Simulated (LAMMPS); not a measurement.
MD from the melt across the composition of CdTe (zinc blende) with a share x of Cd sites Hg; each row has its own temperature.

All values are model results, not measurements: classical MD, pair style sw, file CdTeZnSeHgS0.sw, run in LAMMPS.

| x | volume | state | enthalpy | self-diffusion coefficient of Cd (not corrected for cell size) | T (K) |
|---|---|---|---|---|---|
| 0.25 | 36.73 ± 0.02 Å³/atom | liquid | -1.2433 ± 0.0008 eV/atom | (5.78 ± 0.02) × 10^-5 cm²/s | 1440 |
| 0.5 | 36.46 ± 0.02 Å³/atom | liquid | -1.1718 ± 0.0004 eV/atom | (5.0 ± 0.1) × 10^-5 cm²/s | 1320 |
| 0.75 | 36.12 ± 0.04 Å³/atom | liquid | -1.0948 ± 0.0005 eV/atom | (4.30 ± 0.09) × 10^-5 cm²/s | 1210 |

Caution: a run this short can hold a crystal over, or a liquid under, the potential's own melting point, which these runs don't give.

Caution: the real alloys melt over a range of temperatures, between solidus and liquidus, and lose mercury when open.

States go by the mean squared displacement: a species diffuses where it passes 1.5 Å², still rises and gives D over 1e-6 cm²/s; a crystal has left its structure where atoms lie 0.35 Å off their sites on average or a cubic box changes its shape by 3 %, or the axial ratios of another lie 8 % off the starting cell's, which the potential's own relaxation can also do.

Errors of D are the spread over four groups of atoms in one short run; a floor of about 5 %, a picked value, is safer.

The ± values are statistical; the model's systematic error is not in them.
